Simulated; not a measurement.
Take LiCl in the rock salt structure (space group Fm-3m, No. 225) as the base.

```yaml
crystal:
  lattice:
    - [0.00000, 2.57519, 2.57519]
    - [2.57519, 0.00000, 2.57519]
    - [2.57519, 2.57519, 0.00000]
  atoms:
    - { symbol: Li, position: [0.00000, 0.00000, 0.00000] }
    - { symbol: Cl, position: [0.50000, 0.50000, 0.50000] }
```

Cartesian axes are those of the cell as printed.

All numbers come from PBE (PAW, without spin-orbit coupling).

Strains are applied to the cell and any free atomic positions relax; under biaxial strain the out-of-plane vector relaxes too.

One change was made to it. Results:

```tsv
quantity	base	after
energy relative to the base (free energy F)	0 meV/atom	+3.6 meV/atom
valence-band top at Γ (three highest levels, from the VBM)	–	0.00, 0.00, -0.20 eV
band gap	6.26 eV	6.37 eV
```

**Question.** Which change produced these results?
A) biaxial strain −1.67 %, plane normal [111], relaxed out of plane
B) biaxial strain −1.25 %, plane normal [111], relaxed out of plane
C) biaxial strain −2.08 %, plane normal [111], relaxed out of plane
D) biaxial strain +1.67 %, plane normal [111], relaxed out of plane

**Answer.** C, biaxial strain −2.08 %, plane normal [111], relaxed out of plane. For comparison, the energy relative to the base in the other runs: biaxial strain +1.67 %, plane normal [111], relaxed out of plane gives +2.1 meV/atom; biaxial strain −1.25 %, plane normal [111], relaxed out of plane gives +1.3 meV/atom; biaxial strain −1.67 %, plane normal [111], relaxed out of plane gives +2.3 meV/atom.

No phonon test of stability was made.
